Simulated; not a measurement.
Bader charge (e) of the atoms of the slab's upper half, from the top down, for a constructed model of the (111) surface of fcc Ag, a pseudomorphic layer of Mn in the host's stacking (bottom of the slab: a bare face, its two planes held).

All values below come from PBE (plane waves to 420 eV, PAW).

Slab: 7 atoms, 14.4 Å thick at the start with caps and adatoms; k 15x15x1, smearing 0.1 eV, dipole-corrected; 2 atoms held, the rest relaxed; start symmetry kept, larger cells not searched; spin-polarised, ending with about 4.1 μB a cell; orders that need a larger cell were not tried, no spin-orbit, no U. In PBE it is, or lies within 0.01 eV a 1x1 cell of, the lowest of the 2 structures of its composition computed so far; subsurface sites and larger cells were not tried.

The atoms and their depths (Å) are Mn7 0.00, Ag6 2.27, Ag5 4.68, Ag4 7.08. Give the Bader charge (e) of each.

Mn7 0.18, Ag6 -0.18, Ag5 -0.01, Ag4 0.00.
